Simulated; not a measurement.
# A computed series for ZnCu2SnS4: response to strain

The parent structure is ZnCu2SnS4 (space group I-4, No. 82; a = 5.468 Å, c = 10.935 Å). Axes: x, y, z lie along a, b, c of the conventional cell.

Strains are applied to the cell and any free atomic positions relax.

Level of theory: DFT with PBE, PAW potentials and a 420 eV plane-wave cutoff, scalar-relativistic without spin-orbit coupling.

Notes on the quantities. energy relative to the base: free energy F; pressure: mean of the normal stresses, compression positive.

```tsv
case	energy relative to the base	pressure	shortest interatomic distance	space group
base	0 meV/atom	0.0 GPa	2.317 Å	I-4 (No. 82)
isotropic strain −1.26 %	+6.5 meV/atom	2.8 GPa	2.286 Å	I-4 (No. 82)
uniaxial strain ε_xx = −5.52 %	+19 meV/atom	4.3 GPa	2.269 Å	C2 (No. 5)
uniaxial strain ε_zz = −5.04 %	+16 meV/atom	3.9 GPa	2.277 Å	I-4 (No. 82)
```

Stability against distortions was not tested. All final runs are without spin polarisation.
